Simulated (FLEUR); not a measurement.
A self-consistent single point of a sheet of SnS2 (3 atoms in the cell) with FLEUR.

Computed with PBEsol, all-electron FLAPW (FLEUR, film geometry), scalar-relativistic valence run with FLEUR.

```yaml
crystal:
  lattice:
    - [3.61142, 0.00000, 0.00000]
    - [-1.80571, 3.12758, 0.00000]
    - [0.00000, 0.00000, 16.93630]
  atoms:
    - { symbol: Sn, position: [0.00798, 0.01307, 0.50103] }
    - { symbol: S, position: [0.33630, 0.66484, 0.58658] }
    - { symbol: S, position: [0.65573, 0.32210, 0.41239] }
```

Reference input (self-consistent single point, DFT, PBE, all-electron FLAPW (FLEUR, film geometry), scalar-relativistic valence): Kmax = 3.9 1/bohr; GmaxXC = 11.7 1/bohr; xcFunctional = pbe; jspins = 1; l_soc = F; mode = hist; fermiSmearingEnergy = 0.00499791 Htr; mesh (inpgen div1-3) = 9 9 1; inpgen gamma flag = false; Gmax = 11.7 1/bohr; numbands = 0; maxIterBroyd = 40. This run's input differs from it in these lines:

```diff
@@ -15,2 +15,3 @@
 &comp jspins=1 /
+&exco xctyp='PBEs' /
 &kpt div1=9 div2=9 div3=1 /
@@ -27,3 +28,3 @@
       <coreElectrons ctail="T" frcor="F" kcrel="0" coretail_lmax="0"/>
-      <xcFunctional name="pbe" relativisticCorrections="F"/>
+      <xcFunctional name="PBEs" relativisticCorrections="F"/>
       <magnetism jspins="1"/>
```

The program printed (abridged):

```
 Iteration:     1   Distance:       7.34848344 me/bohr^3
 Iteration:     2   Distance:       6.86354158 me/bohr^3
 Iteration:     3   Distance:       2.97287748 me/bohr^3
 Iteration:     4   Distance:       0.85829164 me/bohr^3
 Iteration:     5   Distance:       0.65744309 me/bohr^3
   [... 17 lines left out ...]
 Iteration:    23   Distance:       0.00002513 me/bohr^3
 Iteration:    24   Distance:       0.00001718 me/bohr^3
 Iteration:    25   Distance:       0.00001484 me/bohr^3
 Iteration:    26   Distance:       0.00000678 me/bohr^3
 Reset of history
 Run finished successfully
 Stop message:
   Structural relaxation: new displacements generated

[file out, last iteration]
             iter=     27
[...]
          vacuum :                            -0.0007162767
 9990nmzxy=  100
 9992nmzdiff=  153
 9992nmzdiff=  153
          vacuum :                            -0.0190029424
          total density-effective poten   -1.1512703734E+04
          vacuum :                            -0.0168144073
          total charge density-energy d   -2.1263542797E+02
 Updated energy parameters for spin:           1
[...]
 fermi energy and band-weighting factors:

[...]
FERMIE:
          first approx. to ef    (T=0)  :  -0.241700 htr   (energy of the highest occ. eigenvalue)
          number of occ. states  (T=0)  :        533
          first approx. to seigv (T=0)  : -16.809744 htr
   [... lines left out ...]
FERHIS:  Fermi-Energy by histogram:
          bandgap                     :   0.056851 htr
          charge neutrality (T=0)     :   0.000000    (zero if the highest occ. eigenvalue is "entirely" occupied)
     EF_NEWTON:  Adjust Fermi-Energy by Newton-Method.
 Direct bandgap for spin            1 :    6.8933978969068194E-002  Htr
 ---->    free energy=                     -6973.5776948797 htr
   [... lines left out ...]
 TOTAL FORCE FOR ATOM TYPE=  1  X=  0.010   Y=  0.077   Z=  0.050
                       FX_TOT=-0.001337 FY_TOT=-0.007977 FZ_TOT=-0.009929
 TOTAL FORCE FOR ATOM TYPE=  2  X=  3.439   Y= -1.981   Z=  2.788
                       FX_TOT=-0.000902 FY_TOT= 0.003441 FZ_TOT= 0.008121
 TOTAL FORCE FOR ATOM TYPE=  3  X= -3.449   Y=  1.904   Z= -2.788
                       FX_TOT= 0.002234 FY_TOT= 0.004523 FZ_TOT= 0.001825
```

The run converged in 26 iterations. FLEUR gives forces in its relaxation mode, with a further iteration, so its stop message speaks of a relaxation. Against the reference run the gap on the mesh goes from 1.631 to 1.547 eV.

The starting cell was generated: these elements placed on a structure prototype, without a prior relaxation; it need not be a known phase or ordering of this composition. Its atoms were displaced at random. Values depend on the basis (sphere radii, cutoffs, local orbitals), which need not be converged.

Cost on one core of a shared machine: roughly 4 min.
